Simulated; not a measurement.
Consider InP in the zinc blende structure (space group F-43m, No. 216).

```yaml
crystal:
  lattice:
    - [0.00000, 2.97990, 2.97990]
    - [2.97990, 0.00000, 2.97990]
    - [2.97990, 2.97990, 0.00000]
  atoms:
    - { symbol: P, position: [0.75000, 0.75000, 0.75000] }
    - { symbol: In, position: [0.00000, 0.00000, 0.00000] }
```

Cartesian axes are those of the cell as printed.

Computed with PBE (PAW; 420 eV plane waves; no spin-orbit coupling), earlier PAW set.

Strains are applied to the cell and any free atomic positions relax; under biaxial strain the out-of-plane vector relaxes too; under stress the whole cell relaxes.

One change was made to it. Results:

The band gap grows by 0.91 eV, from 0.44 eV to 1.35 eV; the energy goes up by 163 meV/atom.

Task: Which of these changes matches the shifts?
A. biaxial strain −3.70 %, plane normal [001], relaxed out of plane
B. uniaxial stress, 5 GPa compression along z
C. isotropic strain −5.47 %
D. uniaxial strain ε_zz = +3.12 %

Result: C, isotropic strain −5.47 %. For comparison, the band gap in the other runs: uniaxial strain ε_zz = +3.12 % gives 0.22 eV; biaxial strain −3.70 %, plane normal [001], relaxed out of plane gives 0.49 eV; uniaxial stress, 5 GPa compression along z gives 0.11 eV.

Stability under load was not tested beyond the relaxation. A zero or small gap of InP under uniaxial strain ε_zz = +3.12 % and InP under uniaxial stress, 5 GPa compression along z can be the functional's error rather than a property of the material.
